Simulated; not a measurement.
For NiAs-type CoSb, PBE (plane waves, PAW) gives:

```
Item                                    Result
------------------------------  --------------
equilibrium lattice constant a         3.881 Å
c axis length                          5.194 Å
bulk modulus                           133 GPa
cohesive energy                   3.99 eV/atom
formation enthalpy              -0.136 eV/atom
```

**Question.** What does r²SCAN (PAW) give for the same quantities?

**Answer.** 
- lattice constant a: 3.848 Å (decreases by 0.9 %)
- lattice parameter c: 5.154 Å (falls by 0.8 %)
- bulk modulus: 145 GPa (goes up by 9.0 %)
- cohesive energy: 3.66 eV/atom (shrinks by 0.33 eV/atom)
- formation enthalpy: -0.034 eV/atom (moves by +0.102 eV/atom)

For comparison: formation enthalpy -0.217 ± 0.04 eV/atom (measured, 298 K, copied from a table, unchecked, not corrected to a static lattice; as tabulated in Wang et al. (2021), doi:10.1038/s41598-021-94550-5).

Changes are worked out from the printed values.

Unless a cell is named, each level is at its own relaxed cell (PBE 16.93, r²SCAN 16.53 Å³/atom).

Levels without +SOC leave out spin–orbit coupling, which shifts energies and cells of such heavy elements.

The crystal itself was run without spin with PBE, r²SCAN; a magnetic state was not tried in these runs.

Caveats: an element that serves as reference has a cell well above its measured volume (PBE). The program's density-functional and Hartree–Fock values are scalar-relativistic unless marked +SOC, with PAW data made under PBE.
